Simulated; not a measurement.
Take PtSe$_{2}$ in the CdI2 type structure (space group P-3m1, No. 164; layered; relaxed with 0.1 eV smearing) as the base.

```
PtSe2
1.0
    3.73853     0.00000     0.00000
   -1.86927     3.23766     0.00000
    0.00000     0.00000     4.63504
Pt Se
1 2
Direct
  0.00000   0.00000   0.00000
  0.33333   0.66667   0.27201
  0.66667   0.33333   0.72799
```

Cartesian axes are those of the cell as printed.

Level of theory: DFT with PBEsol-D3(BJ), PAW potentials and a 420 eV plane-wave cutoff, spin-orbit coupling left out.

Before the change:

```
Item                             Value
-----------------------------  -------
Shortest interatomic distance  2.500 Å
```

Modification: uniaxial strain ε_zz = +2.50 %, all other strain components held at zero; the atoms relax in the strained cell.

**Question.** Estimate the effect on the energy relative to the base, largest internal atomic displacement, shortest interatomic distance and stress.

**Answer.** The energy grows by 3.0 meV/atom; the largest internal atomic displacement amounts to 0.021 Å; the shortest interatomic distance increases by 0.005 Å (2.500 Å → 2.505 Å); the stress (xx, yy, zz, yz, xz, xy; compression positive) comes out as (-1.3, -1.3, -2.0, 0.0, 0.0, 0.0) GPa.

No phonon test of stability was made. The final runs are not spin-polarised.
